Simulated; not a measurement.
Structure of amorphous carbon (C$_{64}$) (periodic cell):

```yaml
crystal:
  lattice:
    - [8.79390, 0.00000, 0.00000]
    - [0.00000, 8.79390, 0.00000]
    - [0.00000, 0.00000, 8.79390]
  atoms:
    - { symbol: C, position: [0.59983, 0.94562, 0.45197] }
    - { symbol: C, position: [0.98617, 0.21021, 0.43459] }
    - { symbol: C, position: [0.01532, 0.43187, 0.18056] }
    - { symbol: C, position: [0.88080, 0.35722, 0.22228] }
    - { symbol: C, position: [0.68642, 0.67281, 0.64546] }
    - { symbol: C, position: [0.16492, 0.99983, 0.73706] }
    - { symbol: C, position: [0.16841, 0.38172, 0.22263] }
    - { symbol: C, position: [0.02046, 0.60300, 0.16528] }
    - { symbol: C, position: [0.93523, 0.61881, 0.57913] }
    - { symbol: C, position: [0.37892, 0.84582, 0.11225] }
    - { symbol: C, position: [0.06188, 0.86729, 0.05802] }
    - { symbol: C, position: [0.66109, 0.06704, 0.04354] }
    - { symbol: C, position: [0.20386, 0.37428, 0.37482] }
    - { symbol: C, position: [0.77607, 0.09440, 0.32389] }
    - { symbol: C, position: [0.43669, 0.27294, 0.90519] }
    - { symbol: C, position: [0.27758, 0.94042, 0.34699] }
    - { symbol: C, position: [0.74722, 0.02080, 0.46697] }
    - { symbol: C, position: [0.59561, 0.29337, 0.87903] }
    - { symbol: C, position: [0.52298, 0.88163, 0.58110] }
    - { symbol: C, position: [0.29709, 0.90693, 0.75487] }
    - { symbol: C, position: [0.82690, 0.57668, 0.67701] }
    - { symbol: C, position: [0.63451, 0.91365, 0.95915] }
    - { symbol: C, position: [0.99204, 0.08498, 0.53801] }
    - { symbol: C, position: [0.95509, 0.65755, 0.29769] }
    - { symbol: C, position: [0.93813, 0.06372, 0.89518] }
    - { symbol: C, position: [0.64392, 0.38451, 0.75507] }
    - { symbol: C, position: [0.93340, 0.95515, 0.02662] }
    - { symbol: C, position: [0.14388, 0.32257, 0.63082] }
    - { symbol: C, position: [0.32779, 0.26804, 0.79332] }
    - { symbol: C, position: [0.70124, 0.20379, 0.95838] }
    - { symbol: C, position: [0.88386, 0.21410, 0.31414] }
    - { symbol: C, position: [0.63530, 0.81349, 0.68673] }
    - { symbol: C, position: [0.33792, 0.84074, 0.89109] }
    - { symbol: C, position: [0.80150, 0.43126, 0.75377] }
    - { symbol: C, position: [0.73091, 0.41661, 0.21158] }
    - { symbol: C, position: [0.31691, 0.29823, 0.00987] }
    - { symbol: C, position: [0.59116, 0.41325, 0.22795] }
    - { symbol: C, position: [0.26184, 0.96445, 0.49773] }
    - { symbol: C, position: [0.95545, 0.66904, 0.44118] }
    - { symbol: C, position: [0.83542, 0.98286, 0.75675] }
    - { symbol: C, position: [0.59497, 0.57398, 0.56303] }
    - { symbol: C, position: [0.37098, 0.90549, 0.60894] }
    - { symbol: C, position: [0.30291, 0.33076, 0.65325] }
    - { symbol: C, position: [0.40202, 0.90565, 0.25721] }
    - { symbol: C, position: [0.19247, 0.24469, 0.89053] }
    - { symbol: C, position: [0.55231, 0.95048, 0.30209] }
    - { symbol: C, position: [0.06557, 0.28364, 0.77497] }
    - { symbol: C, position: [0.09935, 0.71708, 0.08609] }
    - { symbol: C, position: [0.70553, 0.90755, 0.80415] }
    - { symbol: C, position: [0.31113, 0.37821, 0.14504] }
    - { symbol: C, position: [0.90566, 0.32255, 0.81145] }
    - { symbol: C, position: [0.55591, 0.43660, 0.61925] }
    - { symbol: C, position: [0.36422, 0.39788, 0.40013] }
    - { symbol: C, position: [0.67553, 0.02121, 0.20748] }
    - { symbol: C, position: [0.09364, 0.11084, 0.84010] }
    - { symbol: C, position: [0.22786, 0.81802, 0.02618] }
    - { symbol: C, position: [0.43472, 0.40574, 0.25341] }
    - { symbol: C, position: [0.41563, 0.38108, 0.55203] }
    - { symbol: C, position: [0.13517, 0.02369, 0.58526] }
    - { symbol: C, position: [0.84752, 0.20638, 0.90290] }
    - { symbol: C, position: [0.76923, 0.93839, 0.07751] }
    - { symbol: C, position: [0.85395, 0.02290, 0.59224] }
    - { symbol: C, position: [0.09642, 0.32173, 0.48148] }
    - { symbol: C, position: [0.47441, 0.84540, 0.98358] }
```

Method: PBE, scalar-relativistic without spin-orbit coupling (plane waves to 420 eV, PAW). Neutral PBE cell, which sets pressure and energy: sampling: a 2×2×2 Γ-centred mesh; Fermi-Dirac width 0.01 eV; collinear spin, started from moments on atoms. In the spin-polarised cell the level spacing at the Fermi energy can part levels of unlike spin.

A CHGNet melt-quench gave the starting glass, which DFT then relaxed. It is the lowest in DFT energy of 2 quenches. It is a model cell: composition and starting density were chosen by hand, and all elements were melted together. No dispersion term was used. A short ab initio anneal came between quench and relaxation. The quench was far faster than any real one, so the model tends to hold more defects than a real film. One small periodic cell is one sample of the glass; other quenches scatter about these values. The volume was held where the preparation left it.

Task: Give the pressure, the energy against reference phases and the spacing of the highest filled and lowest empty levels.

Result: 
* **Pressure on a 2×2×2 Γ-centred mesh**: 1.79 GPa
* **Largest force and stress component on that mesh (the relaxation ran on one k-point at (1/4, 1/4, 1/4))**: 0.37 eV/Å and 5.5 GPa
* **Energy relative to graphite (lowest mix at this level among the phases computed, not always the ambient ones)**: 0.741 eV/atom
* **Level spacing at the Fermi energy on a 2×2×2 Γ-centred mesh (PBE)**: about 0.03 eV by band count, only some three times the smearing width
* **Net moment**: 0.05 μB (unpaired spins of both signs, a broken-symmetry state)

Task: At PBE and the zone centre, how localised are the states just below and above the Fermi level (participation number: the atoms over which a state spreads)?

Result: The highest filled state is spread over 26.1 atoms' worth, largest on C33, with weights by element (charge in smoothed Voronoi cells) C 1.00. The lowest empty state is spread over 26.3 atoms' worth, largest on C48, with weights by element (charge in smoothed Voronoi cells) C 1.00.

These states come from a run at the zone centre alone, which is more strongly spin-polarised than the one on the mesh (absolute moment 3.0 against 1.8 μB per cell). On the 2×2×2 mesh the levels next to the Fermi energy are partly filled. So small a spacing in one fast-quenched cell at PBE doesn't show the material to be a metal.

Cut-offs for bonds: C-C 1.76 Å.

A PBE run started with 1 μB on atoms that lack a bond or may hold spare charge kept moments and lay lower, so the cell was relaxed again with them.
